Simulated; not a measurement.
Structure of amorphous In$_{9}$Ga$_{9}$Zn$_{9}$O$_{36}$Cu (periodic cell):

```
CuGa9In9Zn9O36
1.0
    9.30715     0.00000     0.00000
    0.00000     9.30715     0.00000
    0.00000     0.00000     9.30715
In Ga Zn O Cu
9 9 9 36 1
Direct
  0.91643   0.68435   0.79268
  0.84068   0.49262   0.12647
  0.46083   0.90530   0.13564
  0.45126   0.60825   0.31702
  0.79718   0.42571   0.48921
  0.76290   0.17257   0.12860
  0.53600   0.59190   0.95820
  0.06764   0.98886   0.93456
  0.56137   0.02333   0.46877
  0.23011   0.11705   0.65361
  0.44066   0.22989   0.89287
  0.88942   0.09469   0.62098
  0.23280   0.85609   0.49508
  0.15270   0.31861   0.43551
  0.12898   0.32173   0.10660
  0.45999   0.29897   0.20366
  0.38150   0.88856   0.79026
  0.46111   0.36169   0.55187
  0.59209   0.69200   0.63353
  0.18169   0.64977   0.01102
  0.68128   0.97114   0.84303
  0.07233   0.62800   0.33766
  0.84604   0.79901   0.44158
  0.82828   0.81777   0.11143
  0.02092   0.04107   0.32049
  0.25446   0.56783   0.67000
  0.02075   0.35042   0.81442
  0.26921   0.33758   0.61165
  0.81009   0.32994   0.28392
  0.40662   0.09925   0.75338
  0.63962   0.82937   0.00457
  0.09295   0.51665   0.15345
  0.76377   0.54655   0.91002
  0.63838   0.16586   0.93273
  0.52738   0.82615   0.33717
  0.32744   0.29156   0.04822
  0.80994   0.65888   0.59821
  0.13832   0.20840   0.26693
  0.86301   0.29211   0.68115
  0.79860   0.00367   0.46168
  0.61272   0.23792   0.54367
  0.56771   0.89405   0.67543
  0.57330   0.52832   0.50374
  0.91931   0.01070   0.12946
  0.30314   0.93744   0.97726
  0.36356   0.38235   0.35719
  0.94680   0.30506   0.01602
  0.33024   0.03093   0.47498
  0.27760   0.66031   0.47472
  0.57645   0.46261   0.15216
  0.50079   0.40267   0.80543
  0.88343   0.96256   0.77527
  0.06352   0.13791   0.52693
  0.12861   0.17170   0.82531
  0.00794   0.77375   0.98013
  0.06562   0.84174   0.38365
  0.19868   0.89426   0.69403
  0.84465   0.67602   0.26493
  0.10461   0.54693   0.81396
  0.02486   0.46783   0.46718
  0.41461   0.68098   0.77991
  0.54859   0.11718   0.22631
  0.37029   0.67604   0.10743
  0.69149   0.34037   0.77611
```

Computed with PBE, scalar-relativistic without spin-orbit coupling (plane waves to 420 eV, PAW). Neutral PBE cell, relaxed at the zone centre alone; sampling for its pressure and energy: a 2×2×2 Γ-centred mesh; Fermi-Dirac width 0.02 eV; collinear spin, started from a total moment of 1 μB.

The cell was made by melting and quenching with the CHGNet potential and then relaxed with DFT. O atoms were pushed apart under 1.9 Å during the dynamics, to hinder bonds among them. The hot cell started wider than the set density and was brought back towards it in steps. It is the lowest in DFT energy of 2 quenches. It is a model cell: composition and starting density were chosen by hand, and all elements were melted together. No dispersion term was used. Its density started from a set value of 5.95 and ended at 5.95 g/cm³. The quench (nominally 260 K/ps over its main leg) was far faster than any real one, so the model tends to hold more defects than a real film. Values belong to this one cell and scatter from quench to quench. The volume was held where the preparation left it.

**Question.** Give the pressure and the spacing of the highest filled and lowest empty levels.

**Answer.** 
```json
{
  "Pressure on a 2×2×2 Γ-centred mesh": "0.82 GPa",
  "Largest force and stress component on that mesh (the relaxation ran on the zone centre alone)": "0.56 eV/Å and 1.5 GPa",
  "Level gap on a 2×2×2 Γ-centred mesh (PBE)": "within the smearing (under twice its width)",
  "net_moment": "0.00 μB"
}
```

**Question.** At PBE and the zone centre, how localised are the states just below and above the Fermi level (participation number: the atoms over which a state spreads)?

**Answer.** Sampled at the zone centre alone, the cell settles in another electronic state than on the 2×2×2 mesh: it keeps a net moment of 1 μB and a level spacing of 0.48 eV, so what follows doesn't describe the mesh result. The highest filled state is spread over 44.9 atoms' worth, largest on Cu64, with weights by element (charge in smoothed Voronoi cells) O 0.49, In 0.18, Zn 0.14. The lowest empty state is spread over 4.0 atoms' worth, largest on Cu64, with weights by element (charge in smoothed Voronoi cells) Cu 0.48, O 0.40, In 0.05.

At PBE and the zone centre the lowest empty level is localised around the Cu atom, while the highest filled one is spread out. On the 2×2×2 mesh the levels at the Fermi energy are partly filled and the moment vanishes. The electronic state thus depends on the k-mesh in a cell this small, and the geometry was relaxed at the zone centre alone. A closed spacing in one fast-quenched cell at PBE doesn't show the material to be a metal.

Neighbours within In-In 3.12 Å, In-Ga 2.90 Å, In-Zn 2.90 Å, In-O 2.82 Å, In-Cu 3.01 Å, Ga-Ga 2.68 Å, Ga-Zn 2.68 Å, Ga-O 2.56 Å, Ga-Cu 2.79 Å, Zn-Zn 2.68 Å, Zn-O 2.60 Å, Zn-Cu 2.79 Å, O-O 1.58 Å, O-Cu 2.38 Å, Cu-Cu 2.90 Å count as bonded. Two cations that share two anions don't count as bonded, nor two that share one unless they lie closer than In-In 3.04 Å, In-Ga 2.82 Å, In-Zn 2.82 Å, In-Cu 2.93 Å, Ga-Ga 2.61 Å, Ga-Zn 2.61 Å, Ga-Cu 2.72 Å, Zn-Zn 2.61 Å, Zn-Cu 2.72 Å, Cu-Cu 2.82 Å.
